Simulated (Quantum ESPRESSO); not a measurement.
# Parameter sweep on TiH2 (P4/nmm, 6 atoms in the cell)

```
TiH2
1.0
    2.91242     0.00000     0.00000
    0.00000     2.91242     0.00000
    0.00000     0.00000     4.86288
Ti H
2 4
Direct
  0.50000   0.00000   0.26426
  0.00000   0.50000   0.73574
  0.50000   0.50000   0.00000
  0.00000   0.00000   0.00000
  0.00000   0.50000   0.34794
  0.50000   0.00000   0.65206
```

Base run A: PBEsol, PseudoDojo standard norm-conserving (PBESOL) pseudopotentials in Quantum ESPRESSO 7.5, self-consistent single point.

Its settings: ecutwfc = 85 Ry; occupations = smearing; smearing = mp; degauss = 0.019992 Ry; potentials = {Ti: Ti.upf, H: H.upf}; K_POINTS = automatic 13 13 8 0 0 0; conv_thr = 1e-09 Ry; mixing_beta = 0.4.

The starting cell comes from a database of computed structures (which also holds hypothetical and non-ambient phases and stackings), without a prior relaxation at this level. Spin polarisation is off. In the base run, with a pressure of about -4 GPa the cell is away from its equilibrium volume at this level.

ΔF is the free energy per atom less that of run A. A dash means that no value is given.

Run A gave: pressure (GPa) -3.77; largest force (eV/Å) 0.086.

Runs:
- B: parallel starting moments (0.05 0.05 0 0 0 0 μB); nspin: default → 2
- C: parallel starting moments (0.25 0.25 0 0 0 0 μB); nspin: default → 2
- D: parallel starting moments (1 1 0 0 0 0 μB); nspin: default → 2
- E: parallel starting moments (1.5 1.5 0 0 0 0 μB); nspin: default → 2
- F: opposed starting moments (1 -1 0 0 0 0 μB); pseudopotentials: {Ti: Ti.upf, H: H.upf} → {Ti1: Ti.upf, Ti2: Ti.upf, H: H.upf} (the same Ti potential under two labels, so that the moments can differ); nspin: default → 2

### Question
Which of runs A to E ends lowest in free energy?

### Answer
Lowest: runs A, B, C, D, E: all ended within 1 meV/atom. Run F isn't ranked here, but its pressure and largest force match the others', which suggests the same state. States that were not tried could lie lower.

| run | ΔF (meV/atom) | pressure (GPa) | largest force (eV/Å) |
|---|---|---|---|
| A | 0.00 | -3.77 | 0.086 |
| B | 0.00 | -3.78 | 0.086 |
| C | 0.00 | -3.78 | 0.086 |
| D | 0.00 | -3.79 | 0.086 |
| E | 0.00 | -3.78 | 0.086 |
| F | – | -3.78 | 0.086 |
